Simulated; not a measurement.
Take KNbO₃ (space group P4mm, No. 99; a = 3.992 Å, c = 4.229 Å) as the base.

(Cell as relaxed with PBE.)

Levels (PAW, earlier PAW set): PBE (420 eV, no SOC); r2SCAN (500 eV, scalar-relativistic without spin-orbit coupling).

Each level relaxes its own structure.

```json
[
 {"base": "volume per atom", "PBE": "13.48 Å³", "r2SCAN": "12.99 Å³"},
 {"base": "lattice parameter a", "PBE": "3.992 Å", "r2SCAN": "3.975 Å"},
 {"base": "band gap", "PBE": "1.60 eV", "r2SCAN": "2.01 eV"}
]
```

One thing is altered: a hydrostatic pressure of 45 GPa.

```csv
quantity,PBE,r2SCAN
shift of the gap caused by the change,+0.29 eV,…
band gap,1.89 eV,…
shortest interatomic distance,1.841 Å,…
```

Problem. Given the PBE results, estimate those of r2SCAN.

Solution. 
- shift of the gap caused by the change, r2SCAN: +0.33 eV
- band gap, r2SCAN: 2.34 eV
- shortest interatomic distance, r2SCAN: 1.837 Å

PBE's shift of the gap caused by the change lies 0.04 eV below r2SCAN's; PBE's band gap lies 0.45 eV below r2SCAN's; PBE's shortest interatomic distance lies 0.004 Å above r2SCAN's (0.2 %). Neither level is exact; r2SCAN is the comparison here, not a measurement.

Load acts through the strain it causes; cell and atoms are relaxed under it. Whether these cells are dynamically stable was not tested. Competing high-pressure phases were not computed. This is not the structure that KNbO3 has at room temperature and ambient pressure.
